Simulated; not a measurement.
**Several settings converged on LaO₂ (P2_1/m, 6 atoms in the cell)**

```xyz
6
Lattice="4.3200 0.0000 0.0000 0.0000 3.9459 0.0000 -1.1022 0.0000 6.2871" Properties=species:S:1:pos:R:3 pbc="T T T"
La     3.2565     2.9594     1.2540
La    -0.0386     0.9865     5.0330
O      0.1465     2.9594     3.4297
O      3.0714     0.9865     2.8574
O      1.0694     2.9594     0.1940
O      2.1485     0.9865     6.0930
```

Base method: LDA (PW92), default PAW files made with PBE (plane waves).

Base settings: basis.ecutwfc = 420 eV; kpoints.mp_grid.grid = 7 7 4; hamiltonian.xc = lda; hamiltonian.pseudopotentials = {kind: paw} (the program's default PAW files); scf.occupations.method = gaussian; scf.occupations.width = 0.1 eV.

Core times come from one kind of shared machine, to one figure; runs under 30 s give none.

**Zone-centre phonons against the cutoff**

In this ladder: phonons.method = dfpt.

The mesh stays at the base's, so the ladder's end is converged at best in this setting alone.

Frequencies are those of the unrelaxed cell, without the LO-TO term of polar crystals.

Only quantities that move along the ladder and can be compared are tabulated.

| basis.ecutwfc | highest zone-centre frequency (cm⁻¹) | lowest optical frequency (cm⁻¹) | core time / last (rough) |
|---|---|---|---|
| 210 eV | 365.4 | -34.1 | 0.2 |
| 250 eV | 408.6 | 108.9 | 0.3 |
| 295 eV | 426.4 | 112.0 | 0.3 |
| 420 eV | 422.6 | 111.4 | 0.6 |
| 630 eV | 422.6 | 111.3 | 1 |

Coarsest basis.ecutwfc that holds the lowest optical frequency within 10 cm⁻¹ of the last step, with all finer ones: 250 eV, at about 0.3 of the last step's time; the step before is off by 150 cm⁻¹.

Coarsest basis.ecutwfc that holds the highest zone-centre frequency within 1 cm⁻¹ of the last step, with all finer ones: 420 eV; the step before is off by 3.7 cm⁻¹.

**Zone-centre phonons against the mesh**

In this ladder: phonons.method = dfpt.

Frequencies are those of the unrelaxed cell, without the LO-TO term of polar crystals.

Only quantities that move along the ladder and can be compared are tabulated.

```tsv
kpoints.mp_grid.grid	highest zone-centre frequency (cm⁻¹)	lowest optical frequency (cm⁻¹)	core time / last (rough)
2 2 2	420.6	109.0	–
3 3 2	426.4	111.0	0.1
3 4 2	427.4	111.4	0.1
5 5 4	422.9	111.5	0.3
8 8 5	422.9	111.4	1
```

Coarsest kpoints.mp_grid.grid that holds the highest zone-centre frequency within 2 cm⁻¹ of the last step, with all finer ones: 5 5 4, at about 0.3 of the last step's time; the step before is off by 4.6 cm⁻¹.

Coarsest kpoints.mp_grid.grid that holds the lowest optical frequency within 2 cm⁻¹ of the last step, with all finer ones: 3 3 2, at about 0.1 of the last step's time; the step before is off by 2.4 cm⁻¹.

On the base run: the starting cell comes from a database of computed structures (which also holds hypothetical and non-ambient phases and stackings), without a prior relaxation at this level. Its lattice was rescaled by up to half a per cent. In the base run, with a pressure of about -8 GPa the cell is away from its equilibrium volume at this level.

Keys are those of the program.
